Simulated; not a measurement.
The starting structures come from a database of crystals and need not be the phases stable at ambient conditions.

The decay constant κ of evanescent states in the gap governs leakage through a thin film.

```xyz
8
Lattice="5.3142 0.0000 0.0000 0.0000 10.5205 0.0000 2.6571 5.2602 2.6571" Properties=species:S:1:pos:R:3 pbc="T T T"
Ga     0.0000     5.2602     0.0000
Ga     5.3142     7.8904     2.6571
Cu     2.6571     7.8904     0.0000
Cu     0.0000     0.0000     0.0000
S      3.9856     3.9452     1.3295
S      1.3295     6.5753     1.3285
S      3.9856     9.2054     1.3276
S      6.6417    11.8355     1.3285
```

The cell is taken as given.

Transport runs along the normal of the first two printed cell vectors, the (100) plane of the conventional cell.

The gap is the functional's own, uncorrected, and κ follows it; spin-orbit coupling is left out. Mid-gap means the computed energy nearest the middle.

Problem. Give the band gap and the smallest decay constant κ at mid-gap that r2SCAN yields.

Solution. Gap 1.25 eV on a 12×12×12 mesh; κ = 0.132 1/Å, at the zone centre.
